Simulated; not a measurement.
Consider the following.

End structure of the (011) surface of C54 TiSi2 in its 1x1 cell (cut with top plane 2 Si, bottom plane 2 Si), outermost plane spacing 1.03 Å in the ideal cut (one of several cuts of this face), with 4 Si a cell over the bulk's ratio:

```yaml
crystal:
  lattice:
    - [4.80702, 0.00000, 0.00000]
    - [0.00000, 5.95145, 0.00000]
    - [0.00000, 0.00000, 26.00000]
  atoms:
    - { symbol: Si, position: [0.31873, 0.32149, 0.31598] }
    - { symbol: Si, position: [0.93127, 0.82149, 0.31598] }
    - { symbol: Si, position: [0.50053, 0.67000, 0.34875] }
    - { symbol: Si, position: [0.74947, 0.17000, 0.34875] }
    - { symbol: Ti, position: [0.00783, 0.51113, 0.38676] }
    - { symbol: Ti, position: [0.24217, 0.01113, 0.38676] }
    - { symbol: Si, position: [0.74786, 0.86250, 0.42157] }
    - { symbol: Si, position: [0.50214, 0.36250, 0.42157] }
    - { symbol: Si, position: [0.99684, 0.19088, 0.46327] }
    - { symbol: Si, position: [0.25316, 0.69088, 0.46327] }
    - { symbol: Ti, position: [0.49839, 0.03460, 0.50000] }
    - { symbol: Ti, position: [0.75161, 0.53460, 0.50000] }
    - { symbol: Si, position: [0.25316, 0.37832, 0.53673] }
    - { symbol: Si, position: [0.99684, 0.87832, 0.53673] }
    - { symbol: Si, position: [0.50214, 0.70670, 0.57843] }
    - { symbol: Si, position: [0.74786, 0.20670, 0.57843] }
    - { symbol: Ti, position: [0.00783, 0.55807, 0.61324] }
    - { symbol: Ti, position: [0.24217, 0.05807, 0.61324] }
    - { symbol: Si, position: [0.74947, 0.89920, 0.65125] }
    - { symbol: Si, position: [0.50053, 0.39920, 0.65125] }
    - { symbol: Si, position: [0.93127, 0.24771, 0.68402] }
    - { symbol: Si, position: [0.31873, 0.74771, 0.68402] }
```

Slab: 22 atoms, Si16Ti6, 10.0 Å thick at the start (thin: gaps and levels are the slab's own); k 8x7x1, smearing 0.1 eV, dipole-corrected; single point; on the structure that PBE left under its start's symmetry; no spin, no spin-orbit, no U.

### Question
What work function of the top face does r2SCAN, at the PBE geometry give?

### Answer
4.61 eV
